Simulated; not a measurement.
**Worked sum: energy change on adding 2 O to slab B from O2 (gas)**

Subject: the energy change on adding 2 O to slab B from O2 (gas). Reaction: cell B + O2 (gas) → cell A. Negative: the products are lower in energy.

A: a slab of P (black phosphorus, Cmce) cut along (010), 66 atoms, rectangular cell of 8.32 × 13.29 Å (110.6 Å²), symmetry Cm within 0.02 Å, 8.3 Å thick under 16 Å of vacuum, in-plane vectors held at the crystal's; planes from bottom to top: P16 × 4 | O2, its two faces unlike (dipole correction applied), in two layers with no bond between them; added, foreign or displaced atoms, above the top plane: two times O bound to 1 P at 1.51 Å; against B it holds 2 O more, on a cell with 16 atoms a plane. Spin state of A with PBE: run without spin.

B: a slab of P (black phosphorus, Cmce) cut along (010), 64 atoms, rectangular cell of 8.32 × 13.29 Å (110.6 Å²), symmetry Pbcm within 0.02 Å, 7.2 Å thick under 16 Å of vacuum, in-plane vectors held at the crystal's; planes from bottom to top: P16 × 4, in two layers with no bond between them; all atoms within 0.5 Å of the crystal's sites, so no reconstruction; spin state with PBE: run without spin.

Setting: static, neutral cells (PAW) whose structures rest at the PBE+D3(BJ) level. The program runs with its PAW set soft_1. Other levels take these structures. The lattices are those relaxed with PBE+D3(BJ), so at other levels the solids can be strained, which adds to the spread. Larger cells are relaxed from a start prepared with the learned potential CHGNet, on a coarser mesh till forces fall under 0.03 eV/Å, which some starts already meet. A dispersion term (D3(BJ), or D4 for r2SCAN) was computed beside these levels and is taken off wherever the name lacks it. Space groups of crystals are read within 0.01 Å. Cell A has symmetry Cm within 0.02 Å and got no random move, so less symmetric positions, which may lie lower, weren't tried.

Total energies of the cells in eV, at zero smearing width. They compare only within one column; the weights balance every element.

```csv
cell,atoms,weight,r2SCAN,PBEsol
A: P(010) slab with 2 O,66,+1,-49718.74724,-48481.10469
B: P(010) slab,64,−1,-48582.71348,-47360.26605
O2 (gas),2,−1,-1131.97288,-1116.58054
```

r2SCAN: (-49718.74724) − (-48582.71348) − (-1131.97288) = -4.061 eV.

PBEsol: (-48481.10469) − (-47360.26605) − (-1116.58054) = -4.258 eV.

What follows from the r2SCAN value: Per mole of the reaction as written, -4.061 eV × 96.485 = -391.8 kJ.
